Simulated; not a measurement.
# What S → Pd does to MoS2

The parent structure is MoS$_{2}$ in the 2H-MoS2 type structure (space group P6_3/mmc, No. 194; a = 3.173 Å, c = 12.437 Å; layered, stacked along the Cartesian z axis).

It is then changed as follows: every S is replaced by Pd, then cell and atoms are relaxed.

Level of theory: DFT with r2SCAN+rVV10, PAW potentials and a 500 eV plane-wave cutoff, no spin-orbit coupling, earlier PAW set. Settings: 19×19×4 k-points, 0.05 eV Fermi–Dirac smearing, for the changed cell.

| quantity | base | changed | shift |
|---|---|---|---|
| volume per atom | 18.08 Å³ | 14.92 Å³ | -3.16 Å³ |
| density | 4.90 g/cm³ | 11.46 g/cm³ | +6.554 g/cm³ |
| lattice parameter a | 5.996 bohr | 5.256 bohr | -0.7405 bohr |
| c/a ratio | 3.919 | 4.804 | +0.885 |
| band gap | 1.01 eV | zero | – |

Final structure:

```xyz
6
Lattice="2.7813 0.0000 0.0000 -1.3907 2.4087 0.0000 0.0000 0.0000 13.3623" Properties=species:S:1:pos:R:3 pbc="T T T"
Mo     0.0000     1.6058     3.3406
Mo     1.3907     0.8029    10.0217
Pd     0.0000     1.6058     7.8460
Pd     1.3907     0.8029     1.1649
Pd     1.3907     0.8029     5.5163
Pd     0.0000     1.6058    12.1975
```

No phonon test of stability was made. As relaxed here, MoPd2 is a hypothetical phase, not in the database extracts checked. All final runs are without spin polarisation. MoPd2 changed shape or symmetry markedly on relaxing and may have left the parent's structure type.
